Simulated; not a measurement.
System: Ta vacancy in epsilon TaN (neutral cell). The step: a nearby Ta atom hops onto the vacant site; the atom moves 3.31 Å along (0.33, 0.66, -0.49) of the unit cell; from a vacant Ta site with 3 nearest neighbours to a vacant Ta site with 6 nearest neighbours; the moving atom starts with neighbours N at 2.14, 3 N at 2.17, N at 2.19, N at 2.20 Å and ends with N at 2.02, 2 N at 2.06 Å. A PBE band (plane-wave PAW, a 2×2×3 k-point mesh shifted by half a step along c, 72 host sites, 107 SCF runs with any check of the saddle's order, static, no finite-size correction) gives a forward barrier of 4.63 eV. The saddle point's order was not checked. Forms of the defect that were not tried may lie lower. The start lies 0.69 eV above the lowest site run (PBE).

Single points at the band's start and saddle point can refine it. Rough cost of one point, in units of the band's mean SCF on the same machine:

| Level | Cost of one point |
|---|---|
| PBE, a 4×4×4 k-point mesh shifted by half a step along c | about 5 |
| r2SCAN at 500 eV, a 2×2×3 k-point mesh shifted by half a step along c | under 2 |

Q: Which of these move the barrier by more than 0.1 eV, and how far does each move it?

A: PBE, a 4×4×4 k-point mesh shifted by half a step along c: -0.07 eV; r2SCAN at 500 eV, a 2×2×3 k-point mesh shifted by half a step along c: +0.13 eV. Each functional is compared with PBE at the same k-points.

The program is an electronic-structure code.
